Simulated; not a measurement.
Consider the following.

```
CELL_PARAMETERS angstrom
      2.49557     0.00000     0.00000
      1.24778     2.16122     0.00000
      0.00000     0.00000     6.74783
ATOMIC_POSITIONS crystal
  C  0.00000 0.00000 0.25000
  C  0.00000 0.00000 0.75000
  C  0.33333 0.33333 0.25000
  C  0.66667 0.66667 0.75000
```

No spin polarisation.

Method: PBE-D3(BJ), no SOC. k-mesh 15×15×5 (Γ-centred); smearing 0.05 eV (Fermi–Dirac).

Predict the space group, band gap and pressure.

The space group is P6_3/mmc (No. 194), the band gap is zero and the pressure is -10.1 GPa.

No symmetry-breaking start was tried, so stability is untested. This is graphite with its layers stretched by 1.2% in the plane and the layer spacing relaxed, so the negative pressure comes from in-plane tension. The zero gap is expected, as graphite is a semimetal.
